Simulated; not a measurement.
A structure of TiSe2 on TiSe2 (TiSe2 octahedral (1T); facing atoms over hollows or bridges) off equilibrium:

```yaml
crystal:
  lattice:
    - [3.48297, 0.00000, 0.00000]
    - [-1.74149, 3.01634, 0.00000]
    - [0.00000, 0.00000, 27.30000]
  atoms:
    - { symbol: Se, position: [0.66667, 0.33333, 0.32967] }
    - { symbol: Ti, position: [0.00000, 0.00000, 0.38645] }
    - { symbol: Se, position: [0.33333, 0.66667, 0.44322] }
    - { symbol: Se, position: [0.66667, 0.33333, 0.55678] }
    - { symbol: Ti, position: [0.33333, 0.66667, 0.61355] }
    - { symbol: Se, position: [0.00000, 0.00000, 0.67033] }
```

Computed with PBE+D3(BJ) (plane waves to 420 eV, PAW). Spin–orbit coupling is left out; the runs are not spin-polarised. Its k-point mesh 15×15×1, Fermi–Dirac width 0.05 eV. A dipole correction is on.

Q: What forces act on the atoms (eV/Å, in the order given)?

A: 
```tsv
atom	Fx	Fy	Fz
Se1	0.000	0.000	-0.177
Ti2	0.000	0.000	0.107
Se3	0.000	0.000	0.140
Se4	0.000	0.000	-0.175
Ti5	0.000	0.000	-0.050
Se6	0.000	0.000	0.155
```
